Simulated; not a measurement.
What strain tensor (xx, yy, zz, yz, xz, xy) = (+0.00, −0.17, −0.50, +0.41, +0.28, −1.19) % does to CsPbBr3

Start from CsPbBr₃ in the cubic perovskite structure (space group Pm-3m, No. 221; a = 6.003 Å). Axes: x, y, z lie along the cube axes.

Perturbation: strain tensor (xx, yy, zz, yz, xz, xy) = (+0.00, −0.17, −0.50, +0.41, +0.28, −1.19) %; the atoms relax in the strained cell.

Computed with PBE (PAW, spin-orbit coupling left out). Γ-centred 6×6×6 mesh, Fermi–Dirac width 0.05 eV.

```csv
quantity,base,changed,shift
volume per atom,43.26 Å³,42.96 Å³,-0.30 Å³
shortest interatomic distance,3.001 Å,2.986 Å,-0.015 Å
energy relative to the base (free energy F),0 meV/atom,+0.6 meV/atom,+0.6 meV/atom
"pressure (mean of the normal stresses, compression positive)",0.0 kbar,1.3 kbar,+1.3 kbar
band gap,1.78 eV,1.71 eV,-0.07 eV
gap character,–,direct at R₂,–
"valley order (the lowest conduction-band minima on the path, energy above the VBM, named in the base's zone)",R along ⟨111⟩ 1.78 eV,R along [111] 1.71 eV; M along [110] 2.22 eV; M along [101] 2.23 eV; M along [011] 2.23 eV,–
"stress (xx, yy, zz, yz, xz, xy; compression positive)",–,"(0.05, 0.11, 0.23, -0.03, -0.02, 0.10) GPa",–
```

Cost of the whole job for the changed cell (relaxation, final SCF and bands): about 2.2 core-minutes (a rough figure).

With Pb present, leaving out spin-orbit coupling can change the band edges. Stability against distortions was not tested. Many cubic perovskites are stable only at high temperature; tilts and polar distortions were not tested. This is not the structure that CsPbBr3 has at room temperature and ambient pressure. k-point labels follow each cell's own Brillouin zone.
